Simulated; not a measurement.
## 2 layers of silicene, started at parallel, no shift (each atom of the upper sheet straight above its like in the lower one; silicene a predicted or substrate-bound sheet, here free)

Values marked by level come from PBE+D3(BJ) (plane waves to 420 eV, PAW); PBE (plane waves to 420 eV, PAW); r2SCAN (plane waves to 500 eV, PAW). Geometries and values that name no level are of the first. Scalar-relativistic, without spin–orbit coupling. Its k-point mesh 12×12×1, Fermi–Dirac width 0.05 eV. A dipole correction is on. The cell was held fixed while the atoms relaxed.

```
Item                                                                                                                                                                          Result
--------------------------------------------------------------------------------------------------  --------------------------------------------------------------------------------
gap between facing atomic planes                                                                                                                                              1.95 Å
step of the vacuum level across the stack (top less bottom)                                                                                                                  0.00 eV
interaction energy of the frozen layers                                                                                                                                 -92.8 meV/Å²
bonding between the layers                                                                          chemical, by the spacing and the binding; the sheets are no longer the free ones
interaction energy without the D3 term at this geometry                                                                                                                 -76.0 meV/Å²
interaction energy at r2SCAN, without a dispersion term, at this geometry                                                                                               -82.8 meV/Å²
spacing and interaction energy when relaxed at plain PBE (a shallow outer minimum, not the lowest)                                                             4.5 Å and -0.9 meV/Å²
work functions of the lower and upper faces                                                                                                                         4.92 and 4.92 eV
```

```
CELL_PARAMETERS angstrom
      3.84708     0.00000     0.00000
     -1.92354     3.33167     0.00000
      0.00000     0.00000    22.23000
ATOMIC_POSITIONS crystal
  Si 0.33333 0.66667 0.41743
  Si 0.66667 0.33333 0.45619
  Si 0.33333 0.66667 0.54381
  Si 0.66667 0.33333 0.58257
```
